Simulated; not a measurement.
CuCl, thickness series

Start from CuCl in the zinc blende structure (space group F-43m, No. 216; a = 5.4240 Å). Axes: x, y, z lie along the cube axes.

Free-standing slabs (2 atom(s) a layer) normal to [110] with 15 Å of vacuum; in-plane cell held at bulk.

Method: DFT with PBE, PAW potentials and a 420 eV plane-wave cutoff, spin-orbit coupling left out.

Base values:

```
Property   Result
--------  -------
Band gap  0.53 eV
```

Question: The aim is a band gap between 1.69 eV and 1.82 eV. Which of these changes reaches it?
A. 4 layers
B. 1 layer
C. 7 layers
D. 3 layers

Answer: A, 4 layers. It gives 1.77 eV; 7 layers gives 1.05 eV; 1 layer gives 2.51 eV; 3 layers gives 1.53 eV. Changes not listed may reach it too

No phonon test of stability was made. No Hubbard U is applied. All final runs are without spin polarisation.
